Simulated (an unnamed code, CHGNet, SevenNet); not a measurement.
How the lattice constant a of HgO (P3₂21, No. 154; start mp-1077107; another space group than a measured phase of this formula) moves with the method

No measured value is used here.

| level (code) | value (Å) |
|---|---|
| CHGNet 0.3.0 (CHGNet) | 3.726 |
| SevenNet-0 (SevenNet) | 3.776 |
| SevenNet-l3i5 (SevenNet) | ? |
| LDA (unnamed code) | 3.522 |
| PBE (unnamed code) | ? |
| PBEsol (unnamed code) | 3.614 |
| PBE-D3(BJ) (unnamed code) | 3.662 |
| PBE-D4 (unnamed code) | 3.661 |

Task: Fill in the missing entries.

Result: 
- SevenNet-l3i5 (SevenNet), value (Å): 3.738
- PBE (unnamed code), value (Å): 3.808

Density-functional levels without +SOC have no spin–orbit coupling. CHGNet 0.3.0, SevenNet-0, SevenNet-l3i5, LDA, PBE, PBEsol, PBE-D3(BJ), PBE-D4: the relaxation could not lower the start's symmetry, so the cell can be a saddle point above a distorted one. The unnamed code's density-functional and Hartree–Fock values are scalar-relativistic unless marked +SOC, with PAW data made under PBE.

Machine-learned potentials (CHGNet 0.3.0, SevenNet-0, SevenNet-l3i5) are trained on DFT data, which may include these solids.

A start named mp-… is a Materials Project structure, which can be a computed phase never made.
